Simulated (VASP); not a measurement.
# NaI: energy against strain

NaI (rock salt, Fm-3m, 34.539 Å³/atom and stress up to 0.10 GPa in the relaxed cell, cube axes along x, y and z) under an equal strain ε along x and y, with z held. PBE in VASP (plane waves, PAW), 480 eV, 8×8×8 Γ-centred mesh, Gaussian smearing 0.05 eV; ions are relaxed, or left where forces stay under 0.02 eV/Å, within the symmetry of each cell.

Here s stands for strain and y for E less E0.

```csv
strain (%),E less E0 (meV/atom)
-3.00,?
-1.50,2.85
-1.00,1.43
-0.50,0.49
0.00,0.00
0.50,-0.08
1.00,0.24
1.50,0.92
```

Fit y against s with a parabola, and predict the withheld value at s = -3.00.

Least squares gives y = -0.003 - 0.6243·s + 0.8390·s². Residuals (row less fit): 0.029, -0.030, -0.029, 0.003, 0.025, 0.028, -0.028; standard error 0.035 (degrees of freedom: 4). Twice the quadratic coefficient over the volume, 2 × 0.8390 meV × 10⁴ × 0.1602 / 34.539 Å³, is the elastic constants 2(C11 + C12) = 78 ± 1 GPa (± standard error of the fit, which holds the terms cut off). At the withheld row, y = -0.003 - 0.6243 × (-3.0) + 0.8390 × (-3.0)² = 9.421 meV/atom. The calculation gives 10.25 meV/atom, 0.829 meV/atom above the prediction (8.0 % of the range of y in the table). The row lies outside the fitted rows, so this is an extrapolation. From the scatter of the fitted rows alone, a prediction at this place has a standard error of 0.133 meV/atom, so the miss is 6.2 times that.

A polynomial of degree 3 through the 12 other runs of the series gives 10.22 there, so most of the miss is curvature that the fit leaves out. Spin-orbit coupling is left out, which can shift these values for the heavy elements here. Rows are the converged runs of the series near zero and its far end, less any whose ions stayed unrelaxed beside relaxed ones; series whose fitted rows scatter by over a few per cent of the range, as at a crossing or softening among them, aren't shown in this form. Most that stay on the fit to the last digits aren't either.
